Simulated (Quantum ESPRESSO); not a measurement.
σyy against uniaxial strain in fcc Ir (space group 225): C12 (Quantum ESPRESSO, PBE)

```xyz
1
Lattice="0.0000 1.9355 1.9355 1.9065 0.0000 1.9355 1.9065 1.9355 0.0000" Properties=species:S:1:pos:R:3 pbc="T T T"
Ir     0.0000     0.0000     0.0000
```

Level of theory: PBE, GBRV 1.5 ultrasoft (PBE) pseudopotentials (plane waves; Quantum ESPRESSO). Settings: ecutwfc = 52 Ry; ecutrho = 416 Ry; occupations = smearing; smearing = fd; degauss = 0.0036749 Ry; potentials = {Ir: ir_pbe_v1.2.uspp.F.UPF}; K_POINTS = automatic 38 38 38 0 0 0; conv_thr = 1e-10 Ry. The cell above is the first row's. The rows stretch one cube axis (x) by the strain ε and hold the other two. Stress is positive in tension. In all rows the k mesh is held.

| ε (%) | σyy (GPa) |
|---|---|
| -1.5 | ? |
| -1.0 | -1.75 |
| -0.5 | -0.53 |
| 0.0 | 0.65 |
| 0.5 | 1.77 |
| 1.0 | 2.85 |
| 1.5 | 3.88 |
| 2.0 | 4.87 |

Fit σyy of the 7 rows that show it with a parabola. Least squares gives σyy = 0.645 + 2.3000·ε - 0.0943·ε². Residuals (row less fit): -0.001, -0.001, 0.005, -0.001, -0.001, -0.003, 0.002; standard error 0.003 (degrees of freedom: 4). The slope at ε = 0, 2.3000 GPa per cent, gives C12 ≈ 100 × 2.3000 = 230 GPa, for the static lattice.

**Question.** What does the fit predict for σyy at ε = -1.5, and how far is the calculated value from it?

**Answer.** σyy = 0.645 + 2.3000 × (-1.5) - 0.0943 × (-1.5)² = -3.017 GPa. The calculation gives -3.01 GPa, 0.007 GPa above the prediction (0.1 % of the range of σyy in the table). The row lies outside the fitted rows, so this is an extrapolation. From the scatter of the fitted rows alone, a prediction at this place has a standard error of 0.006 GPa, so the miss is 1.2 times that.

Carrying the step between the two nearest rows on in a straight line would have given -2.97, off by 0.04; series whose last step already gives the withheld value aren't shown. The reference cell has the volume at which an earlier scan in this program and functional put its minimum by a fit. The unstrained cell stands at a pressure of -0.65 GPa, and the constants belong to that pressure. Spin polarisation is off. Spin-orbit coupling is off. Without a gap such slopes are sensitive to mesh and smearing. Cutoffs and mesh are single choices, not tested for convergence of this quantity. Series with a scatter that would blur these digits, or in which a gap closes, are not shown. Strain series were run only where this level's volume lies within 10 % of a first guess from the measured size.
